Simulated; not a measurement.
# MgTe in the wurtzite structure (space group P6_3mc, No. 186)

```xyz
4
Lattice="4.5089 0.0000 0.0000 -2.2544 3.9048 0.0000 0.0000 0.0000 7.3377" Properties=species:S:1:pos:R:3 pbc="T T T"
Mg     0.0000     2.6032     7.3360
Mg     2.2544     1.3016     3.6672
Te     0.0000     2.6032     2.7607
Te     2.2544     1.3016     6.4295
```

Level of theory: LDA, scalar-relativistic without spin-orbit coupling. k-mesh 9×9×5 (Γ-centred); smearing 0.05 eV (Fermi–Dirac).

```json
{
 "volume_per_atom": "32.30 Å³",
 "density": "3.90 g/cm³",
 "band_gap": "2.43 eV (Kohn-Sham gap at Γ; the conduction band has a clean minimum there, while the top valence band curves very slightly upwards in the basal plane)",
 "total_energy": "-4365.246 eV/atom (σ→0; compares only within this code and set-up)"
}
```

Spin-orbit coupling, missing from the scalar runs, can matter with Te. Whether these cells are dynamically stable was not tested.
